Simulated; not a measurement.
Start from KCl in the rock salt structure (space group Fm-3m, No. 225).

```
CELL_PARAMETERS angstrom
      0.00000     3.19058     3.19058
      3.19058     0.00000     3.19058
      3.19058     3.19058     0.00000
ATOMIC_POSITIONS crystal
  Cl 0.00000 0.00000 0.00000
  K  0.50000 0.50000 0.50000
```

Cartesian axes are those of the cell as printed.

Level of theory: PBE (plane waves to 420 eV, PAW, no SOC).

Base values:

| Property | Result |
|---|---|
| Band gap | 5.05 eV |

It is then changed as follows: compressive biaxial strain of 2.44 % in the plane normal to [001], as in epitaxy on a mismatched substrate; the out-of-plane cell vector and the atoms relax.

Problem. Estimate the effect on the band gap.

Solution. The band gap grows by 0.126 eV (5.05 eV → 5.17 eV).

No phonon test of stability was made.

The program is a quantum-chemistry and plane-wave code.
